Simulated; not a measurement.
## La under a change: La → Sc

The parent structure is double-hcp (dhcp) La (space group P6_3/mmc, No. 194; a = 3.7703 Å, c = 12.0810 Å).

Modification: every La is replaced by Sc; the structure is relaxed again. Sc keeps the dhcp stacking here, which is hypothetical for it: Sc is hcp under ambient conditions, with the same space group but half as many layers per cell.

Level of theory: PBE (PAW; 420 eV plane waves; without spin-orbit coupling). k-mesh 16×16×5 (Γ-centred); smearing 0.05 eV (Fermi–Dirac), for the changed cell.

```csv
quantity,base,changed,shift
volume per atom,37.18 Å³,24.64 Å³,-12.547 Å³
density,6.20 g/cm³,3.03 g/cm³,-3.17 g/cm³
c/a ratio,3.204,3.191,-0.0136
space group,P6_3/mmc (No. 194),P6_3/mmc (No. 194),–
shortest interatomic distance,3.723 Å,3.241 Å,-0.482 Å
band gap,zero,zero,–
```

No phonon test of stability was made. All final runs are without spin polarisation.
